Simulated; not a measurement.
# wurtzite AlN: the defect Si on the Al site (broken-bond start)

Calculation: PBE, PAW (plane waves to 420 eV). The supercell holds 192 host sites (4×2×3 repeats of a cell of 8 atoms), with a 2×2×1 shifted k-point sampling for the final energies. Sites at the start: the Al site; charge −1 started 0.95 Å off site, one bond broken, along c, and charges 0 and +1 started close to the site. Energies of charged states are corrected for periodic images (point charge plus alignment at distant sites). Dielectric constants: PBE linear response of the host. Host gap at this level: 4.03 eV. A cell of this size leaves errors of a few tenths of an eV. PBE underestimates the host's gap, which shifts levels and can delocalise carriers. Spin–orbit coupling is left out. Each state is the lowest found from its start.

Formation energies E_f are given with the Fermi level at the valence-band maximum. Chemical conditions: N-rich (Δμ(Al) = -2.74 eV, Δμ(Si) = -2.47 eV, bounded by beta Si3N4; only phases computed here count, gases as isolated molecules at 0 K). Reference phases: Al: fcc Al, Si: silicon.

Charges with a result: +1, 0, −1. Others weren't obtained, and one of them could lie lower, also by skipping a charge.

```
charge         moment (μB)  largest move off a lattice site (Å)  image correction with alignment (eV)  E_f, N-rich (eV)
------  ------------------  -----------------------------------  ------------------------------------  ----------------
+1      not spin-polarised                                 0.12                                  0.19             -1.56
0*                quenched                                 0.12                                     –                 –
−1*     not spin-polarised                                 0.12                                     –                 –
```

* At this level the carrier isn't localised at the defect: at charge 0 electrons occupy the conduction band; at charge −1 electrons occupy the conduction band. Such a state is shallow or no state of the defect, and this cell gives it no level.

Starting moments that weren't kept: charge 0 began with 1 μB and ended with 0.0.

No other site or start that was run ended lower by more than 0.1 eV.

Flagged in the runs: a doubtful potential alignment, a host whose relaxation on this sampling wasn't shown to rest.
